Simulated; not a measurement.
We consider antiferromagnetic (type II) rock-salt FeO, described by PBE-D3(BJ) (plane waves, PAW).

Numerical settings: plane-wave cutoff 520 eV, 14×14×14 k mesh, Fermi–Dirac smearing 0.01 eV, spin-polarised with opposed moments, scalar-relativistic PAW data made under PBE.

The volume scan:

```
V (Å³/atom)  E − E_lowest (meV/atom)  P (GPa)
-----------  -----------------------  -------
9.118                           8.96     7.82
9.308                           2.17     3.71
9.498                           0.00     0.00
9.688                           2.03    -3.38
9.878                           7.87    -6.43
```

Q: Estimate the bulk modulus from the pressures at 9.308 and 9.688 Å³/atom, and compare it with a fit to all energies.

A: B = −V dP/dV. Between V = 9.308 and 9.688 Å³/atom, dP/dV = (-3.38 − (3.71))/(9.688 − 9.308) = -18.7 GPa per Å³/atom; at the midpoint 9.498 Å³/atom this gives B ≈ 177 GPa. The third-order Birch–Murnaghan fit gives V0 = 9.498 Å³/atom, B0 = 177 GPa, B′ = 3.9, which lies within 1 % of that estimate.

Shape and atoms are relaxed at each volume.

Measured, for comparison: bulk modulus 179 ± 1 GPa (300 K, copied from a table, unchecked, parameter at 300 K and zero pressure of a thermodynamic fit to measurements, isothermal; as tabulated in BurnMan's mineral tables); equilibrium volume per atom 10.18 Å³/atom (temperature not stated, extrapolated to stoichiometric FeO, cubic cell; as tabulated in Kolorenč and Mitas (2008), arXiv:0712.3610). Computed (rounded) less measured: bulk modulus not scored (unchecked), equilibrium volume per atom -6.7 %.

Note: the gap of the solid is closed in this run; this level leaves the solid without a gap, although one is measured; the bulk modulus comes from volumes at which shape and atoms were relaxed.

It cost very roughly 20 core-minutes of CPU time.
